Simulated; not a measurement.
**PBE against PBEsol: hypothetical rock salt WGe**

Take WGe in the rock salt structure (space group Fm-3m, No. 225; a = 5.156 Å; a hypothetical phase, not in the database extracts checked) as the base.

(Cell as relaxed with PBE.)

Levels (PAW, earlier PAW set): PBE (420 eV, no spin-orbit coupling); PBEsol (420 eV, without spin-orbit coupling).

Each level relaxes its own structure.

| quantity | PBE | PBEsol |
|---|---|---|
| volume per atom | 17.14 Å³ | ? |
| lattice parameter a | 515.6 pm | ? |
| band gap | zero | ? |

Task: Given the PBE results, estimate those of PBEsol.

Result: 
- volume per atom, PBEsol: 16.56 Å³
- lattice parameter a, PBEsol: 509.8 pm
- band gap, PBEsol: zero

PBE's volume per atom lies 0.575 Å³ above PBEsol's (3.5 %); PBE's lattice parameter a lies 5.8 pm above PBEsol's (1.1 %); the two agree on the band gap. Neither level is exact; PBEsol is the comparison here, not a measurement.

Stability against distortions was not tested. All final runs are without spin polarisation.
